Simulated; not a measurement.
# A constructed model of the (100) surface of silicon, top plane replaced by Sb dimers, 2x1 (bottom of the slab: dihydride, held)

The numbers are results of HSE06, at the PBE geometry (plane waves to 420 eV, PAW), not measurements.

Model: 20-atom slab, 11.1 Å thick at the start with caps and adatoms (thin: gaps and levels are the slab's own), 2x4x1 mesh, Fermi-Dirac 0.025 eV, dipole correction, single point; on the structure that PBE left under its start's symmetry; no spin, no spin-orbit, no U. It is one candidate, not shown to be the stable structure of the face.

- gap of the slab on its k-mesh: 1.65 eV
- highest filled level below the top vacuum level: 5.38 eV
- cost: around 9 core-minutes (rough)
